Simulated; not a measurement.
Base system: RbBr in the rock salt structure (space group Fm-3m, No. 225; a = 7.0177 Å). Axes: x, y, z lie along the cube axes.

All numbers come from PBE/PAW, spin-orbit coupling left out.

Free-standing slabs (2 atom(s) a layer) normal to the z axis with 15 Å of vacuum; in-plane cell held at bulk.

One change was made to it. Results:

| quantity | base | after |
|---|---|---|
| gap character | – | direct at Γ |
| band gap | 4.19 eV | 4.15 eV |

**Question.** Name the change that was made.
(A) 1 layer
(B) 7 layers
(C) 2 layers

**Answer.** B, 7 layers. For comparison, the band gap in the other runs: 2 layers gives 4.23 eV; 1 layer gives 4.06 eV.

Whether these cells are dynamically stable was not tested. Labels are those of the standard path for the cell's own space group.
